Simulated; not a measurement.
**Short convergence ladders for a (001) slab of Cu2WSe4 (cut from a parent of space group no. 121; 14 atoms in the cell)**

```xyz
14
Lattice="5.5323 0.0000 0.0000 0.0000 5.5323 0.0000 0.0000 0.0000 22.3704" Properties=species:S:1:pos:R:3 pbc="T T T"
Cu     2.7662     0.0000    13.9746
Cu     0.0000     2.7662    13.9746
W      0.0000     0.0000    13.9746
Se     1.3401     4.1922    15.3704
Se     1.4261     1.4261     7.0000
Se     4.1922     1.3401    15.3704
Se     4.1062     4.1062     7.0000
Cu     0.0000     2.7662     8.3958
Cu     2.7662     0.0000     8.3958
W      2.7662     2.7662     8.3958
Se     4.1062     1.4261     9.7916
Se     4.1922     4.1922    12.5788
Se     1.4261     4.1062     9.7916
Se     1.3401     1.3401    12.5788
```

Base method: PBEsol, default PAW files made with PBE (plane waves).

Base settings: basis.ecutwfc = 420 eV; kpoints.mp_grid.grid = 2 2 1; hamiltonian.xc = pbesol; hamiltonian.pseudopotentials = {kind: paw} (the program's default PAW files); scf.occupations.method = fermi_dirac; scf.occupations.width = 0.05 eV.

The count of work is k-points × plane waves × bands × iterations; it is no time. Core times come from one kind of shared machine, to one figure; runs under 30 s give none.

**The vacuum**

The mesh stays at the base's, so the ladder's end is converged at best in this setting alone.

Only quantities that move along the ladder and can be compared are tabulated; the gap is left out on so coarse a mesh.

```tsv
vacuum between outermost atoms (Å)	free energy less the last step's (meV/atom)	largest difference of a force vector from the last step's (eV/Å)	count of work / last
3.0	-9.20	0.088	0.29
4.0	-1.94	0.024	0.32
5.0	-0.31	0.003	0.35
6.0	-0.05	0.001	0.37
7.0	0.00	0.000	0.40
8.0	0.02	0.000	0.43
10.0	0.01	0.000	0.48
12.0	0.00	0.000	0.53
14.0	0.00	0.000	0.58
17.0	0.00	0.000	0.66
20.0	0.01	0.000	0.74
25.0	0.00	0.000	0.78
30.0	0.00	0.000	1.0
```

Smallest vacuum between outermost atoms (Å) that holds the forces within 0.01 eV/Å of the last step, with all finer ones: 5.0, at 0.35 of the last step's count of work; the step before is off by 0.024 eV/Å.

Smallest vacuum between outermost atoms (Å) that holds the free energy within 0.5 meV/atom of the last step, with all finer ones: 5.0, at 0.35 of the last step's count of work; the step before is off by 1.9 meV/atom.

**The k-point mesh**

Only quantities that move along the ladder and can be compared are tabulated.

| kpoints.mp_grid.grid | free energy less the last step's (meV/atom) | largest difference of a force vector from the last step's (eV/Å) | gap on the mesh (eV) | count of work / last | core time / last (rough) |
|---|---|---|---|---|---|
| 1 1 1 | 253.37 | 0.666 | 2.031 | 0.048 | – |
| 2 2 1 | 9.20 | 0.045 | 1.277 | 0.14 | – |
| 3 3 1 | -0.08 | 0.002 | 1.609 | 0.14 | 0.2 |
| 4 4 1 | 0.01 | 0.001 | 1.289 | 0.29 | 0.3 |
| 5 5 1 | 0.00 | 0.000 | 1.439 | 0.29 | 0.3 |
| 6 6 1 | 0.00 | 0.000 | 1.289 | 0.48 | 0.4 |
| 7 7 1 | 0.00 | 0.000 | 1.371 | 0.48 | 0.7 |
| 8 8 1 | 0.00 | 0.000 | 1.289 | 0.71 | 0.8 |
| 10 10 1 | 0.00 | 0.000 | 1.289 | 1.0 | 1 |
| 11 11 1 | 0.00 | 0.000 | 1.324 | 1.0 | 1 |

Coarsest kpoints.mp_grid.grid that holds the free energy within 0.5 meV/atom of the last step, with all finer ones: 3 3 1, at 0.14 of the last step's count of work and about 0.2 of the last step's time; the step before is off by 9.2 meV/atom.

Coarsest kpoints.mp_grid.grid that holds the forces within 0.02 eV/Å of the last step, with all finer ones: 3 3 1, at 0.14 of the last step's count of work and about 0.2 of the last step's time; the step before is off by 0.045 eV/Å.

The gap on the mesh jumps up and down from mesh to mesh; it is no smooth measure of convergence.

**The plane-wave cutoff**

The mesh stays at the base's, so the ladder's end is converged at best in this setting alone.

Only quantities that move along the ladder and can be compared are tabulated; the gap is left out on so coarse a mesh.

```csv
basis.ecutwfc,free energy less the last step's (meV/atom),largest difference of a force vector from the last step's (eV/Å),count of work / last,core time / last (rough)
210 eV,4639.01,0.246,0.14,–
250 eV,996.02,0.087,0.18,–
295 eV,134.15,0.024,0.21,–
355 eV,5.74,0.005,0.28,–
420 eV,1.51,0.001,0.35,–
505 eV,0.41,0.000,0.47,0.5
630 eV,0.10,0.000,0.65,0.9
840 eV,0.00,0.000,1.0,1
```

Coarsest basis.ecutwfc that holds the free energy within 2 meV/atom of the last step, with all finer ones: 420 eV, at 0.35 of the last step's count of work; the step before is off by 5.7 meV/atom.

Coarsest basis.ecutwfc that holds the forces within 0.02 eV/Å of the last step, with all finer ones: 355 eV, at 0.28 of the last step's count of work; the step before is off by 0.024 eV/Å.

On the base run: the starting cell comes from a database of computed structures (which also holds hypothetical and non-ambient phases and stackings), without a prior relaxation at this level. The slab is cut from that crystal, and its faces are unrelaxed. Its lattice was rescaled by up to half a per cent. Spin-orbit coupling is off. Spin polarisation is off, though cut faces can carry moments; a gap of a slab can lie between surface states.

Left out of this page: 1 run of the series outside the window shown, repeating another row's setting, or not comparable.

Keys are those of the program.
